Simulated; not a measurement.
Response to strain in GaP

Consider GaP in the zinc blende structure (space group F-43m, No. 216; a = 5.4513 Å).

Strains are applied to the cell and any free atomic positions relax.

All numbers come from plane-wave PAW DFT at the r2SCAN level (unnamed code 500 eV), scalar-relativistic without spin-orbit coupling.

Candidates:
(a) isotropic strain −0.50 %
(b) isotropic strain −2.50 %
(c) isotropic strain −2.00 %
(d) isotropic strain −1.50 %
(e) isotropic strain −1.00 %

Notes on the quantities. energy relative to the base: free energy F.

**Question.** Order them by energy relative to the base, highest first.

**Answer.** (b) isotropic strain −2.50 % (+34 meV/atom), (c) isotropic strain −2.00 % (+21 meV/atom), (d) isotropic strain −1.50 % (+12 meV/atom), (e) isotropic strain −1.00 % (+5.2 meV/atom), (a) isotropic strain −0.50 % (+1.3 meV/atom)

Whether these cells are dynamically stable was not tested.
